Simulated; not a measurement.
Start of a relaxation of (HfC)6/(NaF)6 rock salt (001) superlattice on HfC:

```xyz
24
Lattice="3.2893 0.0000 0.0000 0.0000 3.2893 0.0000 0.0000 0.0000 28.1588" Properties=species:S:1:pos:R:3 pbc="T T T"
Hf     0.0000     0.0000     0.0000
C      1.6447     1.6447     0.0000
Hf     1.6447     1.6447     2.3253
C      0.0000     0.0000     2.3253
Hf     0.0000     0.0000     4.6506
C      1.6447     1.6447     4.6506
Hf     1.6447     1.6447     6.9759
C      0.0000     0.0000     6.9759
Hf     0.0000     0.0000     9.3012
C      1.6447     1.6447     9.3012
Hf     1.6447     1.6447    11.6266
C      0.0000     0.0000    11.6266
Na     0.0000     0.0000    13.9731
F      1.6447     1.6447    13.9731
Na     1.6447     1.6447    16.3409
F      0.0000     0.0000    16.3409
Na     0.0000     0.0000    18.7088
F      1.6447     1.6447    18.7088
Na     1.6447     1.6447    21.0766
F      0.0000     0.0000    21.0766
Na     0.0000     0.0000    23.4444
F      1.6447     1.6447    23.4444
Na     1.6447     1.6447    25.8122
F      0.0000     0.0000    25.8122
```

All values below come from PBE (plane waves to 420 eV, PAW). Scalar-relativistic, without spin–orbit coupling. Its k-point mesh 11×11×2, Fermi–Dirac width 0.05 eV.

Held fixed: cell quantities a, b, angles; free forces relaxed under 0.02 eV/Å.

What does it relax into, and how much energy is released?

The energy falls by 0.200 eV, and the end has space group P4/nmm, which the start had and the run cannot lower.

```xyz
24
Lattice="3.2893 0.0000 0.0000 0.0000 3.2893 0.0000 0.0000 0.0000 28.4686" Properties=species:S:1:pos:R:3 pbc="T T T"
Hf     0.0000     0.0000     0.1177
C      1.6447     1.6447     0.0626
Hf     1.6447     1.6447     2.4045
C      0.0000     0.0000     2.3730
Hf     0.0000     0.0000     4.7162
C      1.6447     1.6447     4.7074
Hf     1.6447     1.6447     7.0383
C      0.0000     0.0000     7.0470
Hf     0.0000     0.0000     9.3500
C      1.6447     1.6447     9.3814
Hf     1.6447     1.6447    11.6368
C      0.0000     0.0000    11.6919
Na     0.0000     0.0000    14.2132
F      1.6447     1.6447    14.1688
Na     1.6447     1.6447    16.5629
F      0.0000     0.0000    16.5706
Na     0.0000     0.0000    18.9309
F      1.6447     1.6447    18.9291
Na     1.6447     1.6447    21.2921
F      0.0000     0.0000    21.2940
Na     0.0000     0.0000    23.6601
F      1.6447     1.6447    23.6524
Na     1.6447     1.6447    26.0098
F      0.0000     0.0000    26.0543
```
